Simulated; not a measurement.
**A computed series for AlAs: response to strain**

Take AlAs in the wurtzite structure (space group P6_3mc, No. 186; a = 4.003 Å, c = 6.581 Å; a model cell, its experimental status unchecked) as the base. Axes: x lies along a and z along c of the hexagonal cell.

Strains are applied to the cell and any free atomic positions relax; under biaxial strain the out-of-plane vector relaxes too.

All numbers come from plane-wave PAW DFT at the PBEsol level (unnamed code 420 eV), scalar-relativistic without spin-orbit coupling.

```json
[
 {"variant": "base", "band gap": "1.64 eV", "shortest interatomic distance": "2.455 Å", "ratio −ε⊥/ε∥": "–", "electron mass": "–"},
 {"variant": "biaxial strain −1.05 %, plane normal [001], relaxed out of plane", "band gap": "1.56 eV", "shortest interatomic distance": "2.439 Å", "ratio −ε⊥/ε∥": "0.51", "electron mass": "–"},
 {"variant": "biaxial strain +1.47 %, plane normal [001], relaxed out of plane", "band gap": "1.44 eV", "shortest interatomic distance": "2.469 Å", "ratio −ε⊥/ε∥": "0.48", "electron mass": "0.99 mₑ out of plane, 0.13 mₑ in plane (at Γ)"},
 {"variant": "biaxial strain +4.29 %, plane normal [001], relaxed out of plane", "band gap": "0.78 eV", "shortest interatomic distance": "2.474 Å", "ratio −ε⊥/ε∥": "0.45", "electron mass": "0.91 mₑ out of plane, 0.12 mₑ in plane (at Γ)"},
 {"variant": "biaxial strain +4.36 %, plane normal [001], relaxed out of plane", "band gap": "0.77 eV", "shortest interatomic distance": "2.475 Å", "ratio −ε⊥/ε∥": "0.45", "electron mass": "0.90 mₑ out of plane, 0.12 mₑ in plane (at Γ)"}
]
```

Masses are band curvatures over ±0.01 Å⁻¹ around the edge. No phonon test of stability was made. This is not the structure that AlAs has at room temperature and ambient pressure.
